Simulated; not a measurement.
The reference is Mg₂Si (space group Fm-3m, No. 225).

```yaml
crystal:
  lattice:
    - [0.00000, 3.16894, 3.16894]
    - [3.16894, 0.00000, 3.16894]
    - [3.16894, 3.16894, 0.00000]
  atoms:
    - { symbol: Si, position: [0.00000, 0.00000, 0.00000] }
    - { symbol: Mg, position: [0.25000, 0.25000, 0.25000] }
    - { symbol: Mg, position: [0.75000, 0.75000, 0.75000] }
```

Cartesian axes are those of the cell as printed.

Calculations: r2SCAN/PAW, scalar-relativistic without spin-orbit coupling.

For the base:

The smallest direct gap is 2.48 eV. The electron mass comes out as 0.56 mₑ along k, 0.19 mₑ across (at X).

Now apply this change: uniaxial strain ε_zz = +1.50 %, all other strain components held at zero; the atoms relax in the strained cell.

How does this affect the smallest direct gap, energy relative to the base, stress and electron mass?

The smallest direct gap falls by 0.12 eV (2.48 eV → 2.36 eV); the energy rises by 1.9 meV/atom; the stress (xx, yy, zz, yz, xz, xy; compression positive) amounts to (-0.32, -0.32, -1.86, 0.00, 0.00, 0.00) GPa; the electron mass becomes 0.55 mₑ along k, 0.20 mₑ across (at X) (base: 0.56 mₑ along k, 0.19 mₑ across (at X)).

Masses are band curvatures over ±0.01 Å⁻¹ around the edge. Along k means along the line from Γ to the band edge. Gaps are read on the SCF mesh and a high-symmetry path. Stability against distortions was not tested.
